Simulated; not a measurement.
# KTaO3, carrier doping

The reference is KTaO3 in the cubic perovskite structure (space group Pm-3m, No. 221; a = 4.023 Å).

Carriers are added at fixed cell with a uniform background; the Fermi–Dirac width is that of 300 K.

Levels (PAW, earlier PAW set): PBE (420 eV, no SOC); r2SCAN (500 eV, no SOC).

The base cell above is that of PBE; each level relaxes its own structures.

Notes on the quantities. Fermi level from band edge: Fermi level relative to the doped band's edge (positive inside the band; rounded to 0.05 eV). All runs are without spin polarisation, on a 12×12×12 k-mesh. That mesh is coarse for so narrow a Fermi–Dirac width: the Fermi level tends to sit at the discrete levels of the mesh, so the uneven steps between the electron rows are not physical, and only the overall rise with density should be read from them. Both levels share this mesh, so their agreement does not show that the values are converged.

| case | Fermi level from band edge, PBE | Fermi level from band edge, r2SCAN |
|---|---|---|
| electrons 2.0×10^21 cm⁻³ | +0.30 eV | +0.30 eV |
| electrons 5.0×10^21 cm⁻³ | +0.50 eV | +0.50 eV |
| electrons 7.0×10^21 cm⁻³ | +0.80 eV | +0.80 eV |
| electrons 1.0×10^22 cm⁻³ | +0.90 eV | +0.90 eV |
| holes 2.0×10^21 cm⁻³ | +0.05 eV | +0.05 eV |
| holes 5.0×10^21 cm⁻³ | +0.15 eV | +0.15 eV |
| holes 7.0×10^21 cm⁻³ | +0.20 eV | +0.20 eV |
| holes 1.0×10^22 cm⁻³ | +0.25 eV | +0.25 eV |

The two levels differ by at most about 0.05 eV. They put the cases in the same order.

Charged cell with a jellium background: band edges are those of the host's band count, energies are not comparable with the neutral cell, and many-body gap narrowing is missing. No phonon test of stability was made.
